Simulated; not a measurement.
```yaml
crystal:
  lattice:
    - [2.79042, 0.00000, 0.00000]
    - [-1.39521, 2.41658, 0.00000]
    - [0.00000, 0.00000, 18.64082]
  atoms:
    - { symbol: Pt, position: [0.00000, 0.00000, 0.00000] }
    - { symbol: Pt, position: [0.66667, 0.33333, 0.12511] }
    - { symbol: Pt, position: [0.33333, 0.66667, 0.24849] }
    - { symbol: Pt, position: [0.00000, 0.00000, 0.37349] }
    - { symbol: Pt, position: [0.33333, 0.66667, 0.50000] }
    - { symbol: Pt, position: [0.00000, 0.00000, 0.62651] }
    - { symbol: Pt, position: [0.33333, 0.66667, 0.75151] }
    - { symbol: Pt, position: [0.66667, 0.33333, 0.87489] }
```

Method: PBE (plane waves to 420 eV, PAW). Scalar-relativistic, without spin–orbit coupling. Its k-point mesh 27×27×6, Fermi–Dirac width 0.1 eV.

### Question
Which polytype is this, and how does it compare with the cubic form?

### Answer
Pt 8H (hcchhhcc), stacking ACBABABC, hexagonality 50 %, space group P-6m2 (a stacking that need not occur in nature); +30 meV/atom against 3C, layer spacing over a = 0.8350 (ideal 0.8165).
